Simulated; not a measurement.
```yaml
crystal:
  lattice:
    - [3.92041, 0.00000, 0.00000]
    - [-1.96021, 3.39518, 0.00000]
    - [0.00000, 0.00000, 39.37939]
  atoms:
    - { symbol: Ga, position: [0.33333, 0.66667, 0.99860] }
    - { symbol: P, position: [0.33333, 0.66667, 0.05931] }
    - { symbol: Ga, position: [0.66667, 0.33333, 0.07937] }
    - { symbol: P, position: [0.66667, 0.33333, 0.14026] }
    - { symbol: Ga, position: [0.33333, 0.66667, 0.16033] }
    - { symbol: P, position: [0.33333, 0.66667, 0.22121] }
    - { symbol: Ga, position: [0.66667, 0.33333, 0.24128] }
    - { symbol: P, position: [0.66667, 0.33333, 0.30215] }
    - { symbol: Ga, position: [0.33333, 0.66667, 0.32222] }
    - { symbol: P, position: [0.33333, 0.66667, 0.38310] }
    - { symbol: Ga, position: [0.66667, 0.33333, 0.40317] }
    - { symbol: P, position: [0.66667, 0.33333, 0.46409] }
    - { symbol: Ga, position: [0.33333, 0.66667, 0.48404] }
    - { symbol: As, position: [0.33333, 0.66667, 0.54723] }
    - { symbol: Ga, position: [0.66667, 0.33333, 0.56989] }
    - { symbol: As, position: [0.66667, 0.33333, 0.63296] }
    - { symbol: Ga, position: [0.33333, 0.66667, 0.65561] }
    - { symbol: As, position: [0.33333, 0.66667, 0.71868] }
    - { symbol: Ga, position: [0.66667, 0.33333, 0.74134] }
    - { symbol: As, position: [0.66667, 0.33333, 0.80441] }
    - { symbol: Ga, position: [0.33333, 0.66667, 0.82707] }
    - { symbol: As, position: [0.33333, 0.66667, 0.89014] }
    - { symbol: Ga, position: [0.66667, 0.33333, 0.91280] }
    - { symbol: As, position: [0.66667, 0.33333, 0.97582] }
```

Methods: PBE (plane waves to 420 eV, PAW); r2SCAN (plane waves to 500 eV, PAW); HSE06 (plane waves to 420 eV, PAW). Geometries and values that name no level are of the first. No spin–orbit coupling; PBE gaps are too small against experiment. Its k-point mesh 9×9×1, Fermi–Dirac width 0.01 eV. HSE06 ran on meshes of its own (6×6×3); its edges and gaps are taken over the mesh and over extra points off it, mostly where PBE has its edges.

Question: This cell holds two materials in layers. Name them, and give its gap and band alignment.

Answer: A (0001) superlattice of 6 layers of GaP and 6 of GaAs (both in the wurtzite type), in-plane lattice that of GaP strained by +1 %; the cell holds Ga12P6As6 (GaP and GaAs held in this type, which need not be the stable form). Offsets are the edge of GaAs less that of GaP.
The strain of bulk GaP held on this lattice, in plane and along the normal is +1.00 %, then -0.34 %, the strain of bulk GaAs held on this lattice, in plane and along the normal comes out as -3.19 %, then +1.18 % and the PBE gap of the superlattice over the mesh and listed points off it is 0.59 eV. The slope of the mean potential energy in GaP is -0.5 MV/cm × e, the slope of the mean potential energy in GaAs comes out as +0.5 MV/cm × e and the r2SCAN gap of the superlattice over the mesh and listed points off it is 0.93 eV. The valence offset, GaAs less GaP (PBE) comes out as +0.62 eV. The valence offset, GaAs less GaP (HSE06 edges on the PBE line-up) comes out as +0.65 eV and the conduction offset, GaAs less GaP (HSE06 edges on the PBE line-up) is -0.09 eV.
